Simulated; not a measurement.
Start from ScAl3 in the Cu3Au type structure (space group Pm-3m, No. 221; relaxed with 0.1 eV smearing).

```
CELL_PARAMETERS angstrom
      4.10662     0.00000     0.00000
      0.00000     4.10662     0.00000
      0.00000     0.00000     4.10662
ATOMIC_POSITIONS crystal
  Al 0.00000 0.50000 0.50000
  Al 0.50000 0.50000 0.00000
  Al 0.50000 0.00000 0.50000
  Sc 0.00000 0.00000 0.00000
```

Cartesian axes are those of the cell as printed.

Calculations: PBE (PAW, no SOC), earlier PAW set.

It is then changed as follows: uniaxial strain ε_xx = +1.17 %, all other strain components held at zero, atoms relaxed at fixed cell.

Problem. Predict the stress tensor and what it implies for the stiffness.

Solution. Stress of the strained cell less that of the base (GPa, compression positive):
```
   -2.0     0.0     0.0
    0.0    -0.4     0.0
    0.0     0.0    -0.4
```

Then −Δσ_ii/ε with ε = 0.0117 gives relaxed-ion elastic constants: C11 ≈ 173 GPa, C12 ≈ 38 GPa and C13 ≈ 38 GPa.

No phonon test of stability was made. All final runs are without spin polarisation.
